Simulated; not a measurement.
The parent structure is GaSb in the zinc blende structure (space group F-43m, No. 216; a = 6.112 Å). Axes: x, y, z lie along the cube axes.

Structures relaxed with PBEsol (PAW; 420 eV plane waves; without spin-orbit coupling), earlier PAW set.

Base:

Simulated powder pattern, Mo Kα, λ = 0.71073 Å (kinematic, ideal powder, no thermal factors, no anomalous dispersion; the 14 strongest lines at most, above 2 %, up to 2θ = 40°):

| 2θ (°) | I/Imax (%) | hkl |
|---|---|---|
| 11.56 | 100 | (111) |
| 13.36 | 5.9 | (200) |
| 18.93 | 80 | (220) |
| 22.24 | 54 | (311) |
| 26.90 | 14 | (400) |
| 29.36 | 23 | (331) |
| 30.14 | 2.5 | (420) |
| 33.10 | 30 | (422) |
| 35.17 | 17 | (333) |
| 38.40 | 8.9 | (440) |

Perturbation: strain tensor (xx, yy, zz, yz, xz, xy) = (−0.12, +0.82, +2.96, +1.21, −0.63, +0.58) %; the atoms relax in the strained cell.

Predict the new powder pattern.


Simulated powder pattern, Mo Kα, λ = 0.71073 Å (kinematic, ideal powder, no thermal factors, no anomalous dispersion; the 14 strongest lines at most, above 2 %, up to 2θ = 40°):

```
2θ (°)  I/Imax (%)       hkl
------  ----------  --------
11.34          100  (1 -1 1)
11.42           50     (111)
11.61           50  (-1 1 1)
18.36           28  (0 2 -2)
18.55           27     (220)
18.76           27     (202)
18.80           53  (2 -2 0)
18.98           26  (2 0 -2)
21.61          9.8  (1 -3 1)
21.94           18  (1 1 -3)
22.08           18     (113)
22.14           19  (3 1 -1)
26.12           10     (040)
32.79           15     (422)
```

The indices of the strained pattern refer to a conventional cell turned by a quarter turn about x from the base's: a line listed as (h k l) is (h l −k) on the base's axes. One index is shown for lines that coincide. The space group is now P1 (No. 1).

Stability against distortions was not tested. The final runs are not spin-polarised.
